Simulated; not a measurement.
**TaSi2: strain tensor (xx, yy, zz, yz, xz, xy) = (−0.53, +0.10, +0.21, −1.01, −0.84, +1.24) %**

Take TaSi₂ (space group P6_222, No. 180; a = 4.804 Å, c = 6.604 Å) as the base. Axes: x lies along a and z along c of the hexagonal cell.

Perturbation: the symmetric strain tensor [-0.0053 0.0123 -0.0083; 0.0123 0.0010 -0.0100; -0.0083 -0.0100 0.0021]; the atoms relax in the strained cell.

The values are results of PBE (PAW; 420 eV plane waves; no spin-orbit coupling), earlier PAW set, not measurements. Γ-centred 11×11×7 mesh, Fermi–Dirac width 0.05 eV.

- Energy relative to the base (free energy F): +8.6 meV/atom
- Pressure (mean of the normal stresses, compression positive): 0.5 GPa (base 0.0 GPa)
- Band gap: zero (base zero)
- Largest internal atomic displacement: 0.020 Å
- Stress (xx, yy, zz, yz, xz, xy; compression positive): (1.9, 0.1, -0.4, 2.6, 2.2, -3.5) GPa (rough)

Without a gap, meshes like the base's 11×11×7 leave anisotropic stresses uncertain by several tenths of a GPa, and small strain energies with them. No phonon test of stability was made. All final runs are without spin polarisation. An odd electron count without spin: TaSi2.
